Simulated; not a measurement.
Starting structure for S on the 1x1 (111) surface of fcc Cu, one in a 3x3 cell, started at the site 'hollow Cu-Cu-Cu over Cu at depth 2.1 Å'.

```xyz
37
Lattice="7.7004 0.0000 0.0000 -3.8502 6.6687 0.0000 0.0000 0.0000 25.5000" Properties=species:S:1:pos:R:3 pbc="T T T"
Cu     0.0000     1.4819     9.6433
Cu    -1.2834     3.7049     9.6433
Cu    -2.5668     5.9278     9.6433
Cu     2.5668     1.4819     9.6433
Cu     1.2834     3.7049     9.6433
Cu     0.0000     5.9278     9.6433
Cu     5.1336     1.4819     9.6433
Cu     3.8502     3.7049     9.6433
Cu     2.5668     5.9278     9.6433
Cu     1.2834     0.7410    11.7147
Cu     0.0000     2.9639    11.7147
Cu    -1.2834     5.1868    11.7147
Cu     3.8502     0.7410    11.7147
Cu     2.5668     2.9639    11.7147
Cu     1.2834     5.1868    11.7147
Cu     6.4170     0.7410    11.7147
Cu     5.1336     2.9639    11.7147
Cu     3.8502     5.1868    11.7147
Cu     0.0000     0.0000    13.7853
Cu    -1.2834     2.2229    13.7853
Cu    -2.5668     4.4458    13.7853
Cu     2.5668     0.0000    13.7853
Cu     1.2834     2.2229    13.7853
Cu     0.0000     4.4458    13.7853
Cu     5.1336     0.0000    13.7853
Cu     3.8502     2.2229    13.7853
Cu     2.5668     4.4458    13.7853
Cu     0.0000     1.4819    15.8567
Cu    -1.2834     3.7049    15.8567
Cu    -2.5668     5.9278    15.8567
Cu     2.5668     1.4819    15.8567
Cu     1.2834     3.7049    15.8567
Cu     0.0000     5.9278    15.8567
Cu     5.1336     1.4819    15.8567
Cu     3.8502     3.7049    15.8567
Cu     2.5668     5.9278    15.8567
S      0.0000     0.0000    17.7767
```

Level of theory: PBE (plane waves to 420 eV, PAW).

Set-up: 37 atoms, 6.2 Å thick at the start under the adsorbate (thin: gaps and levels are the slab's own); mesh 4x4x1; 0.1 eV smearing; dipole correction on; 18 atoms held, the rest relaxed; held to the start's symmetry, so lower structures may exist; spin-polarised, no spin-orbit, no U, no dispersion correction. Held atoms (counted from 1): 1, 2, 3, 4, 5, 6, 7, 8, 9, 10, 11, 12, 13, 14, 15, 16, 17, 18.

Which atoms move most when this structure relaxes, how far, and what energy is gained?

the energy falls by 0.37 eV. The run ends with a moment of 0.0 μB a cell. At the end it is bonded to 3 Cu. In PBE this state lies 0.04 eV over the lowest of the starts that converged ('hollow Cu-Cu-Cu over Cu at depth 4.1 Å'). Moves over a fifth of the largest (Å, atoms counted from 1):

```csv
atom,Δx,Δy,Δz
S37,0.00,0.00,-0.23
Cu28,0.00,0.06,0.08
Cu30,0.05,-0.03,0.08
Cu36,-0.05,-0.03,0.08
```

Path of the relaxation:

```json
[
 {"step": "1", "E − E_final (eV)": "0.374", "largest force component (eV/Å)": "2.113"},
 {"step": "2", "E − E_final (eV)": "0.128", "largest force component (eV/Å)": "1.262"},
 {"step": "3", "E − E_final (eV)": "0.010", "largest force component (eV/Å)": "0.381"},
 {"step": "4", "E − E_final (eV)": "0.001", "largest force component (eV/Å)": "0.033"},
 {"step": "5", "E − E_final (eV)": "0.000", "largest force component (eV/Å)": "0.006"}
]
```
